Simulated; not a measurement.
rock salt PbSe, (001) cell, strained to PbSe +3.0% (held in plane at the lattice of PbSe strained by +3 %): strain +3.02 and +3.02 % in plane, -0.73 % along the normal after relaxing.

```yaml
crystal:
  lattice:
    - [4.52926, 0.00000, 0.00000]
    - [0.00000, 4.52926, 0.00000]
    - [0.00000, 0.00000, 6.17183]
  atoms:
    - { symbol: Pb, position: [0.00000, 0.00000, 0.00000] }
    - { symbol: Se, position: [0.50000, 0.50000, 0.00000] }
    - { symbol: Pb, position: [0.50000, 0.50000, 0.50000] }
    - { symbol: Se, position: [0.00000, 0.00000, 0.50000] }
```

Values marked by level come from PBE (plane waves to 420 eV, PAW); r2SCAN (plane waves to 500 eV, PAW); PBE with spin-orbit coupling (plane waves to 420 eV, PAW); HSE06 (plane waves to 420 eV, PAW); HSE06 with spin-orbit coupling (plane waves to 420 eV, PAW). Geometries and values that name no level are of the first. Values not marked SOC have no spin–orbit coupling. Its k-point mesh 7×7×5, Fermi–Dirac width 0.01 eV. HSE06 ran on meshes of its own (5×5×3, 4×4×3); its edges and gaps are taken over the mesh and over extra points off it, mostly where PBE has its edges.

All levels ran on one geometry.

```tsv
level	mesh	gap (eV)	valence edge over the mean potential (eV)	conduction edge (eV)
PBE	7×7×5	0.54	2.26	2.80
r2SCAN	7×7×5	0.83	2.09	2.92
HSE06	5×5×3	___	___	___
PBE+SOC	7×7×5	under 0.05	–	–
HSE06+SOC	4×4×3	___	___	___
```

Q: Complete the blanks.

A: 
- HSE06, gap (eV): 0.98
- HSE06, valence edge over the mean potential (eV): 1.96
- HSE06, conduction edge (eV): 2.93
- HSE06+SOC, gap (eV): 0.41
- HSE06+SOC, valence edge over the mean potential (eV): 1.97
- HSE06+SOC, conduction edge (eV): 2.38
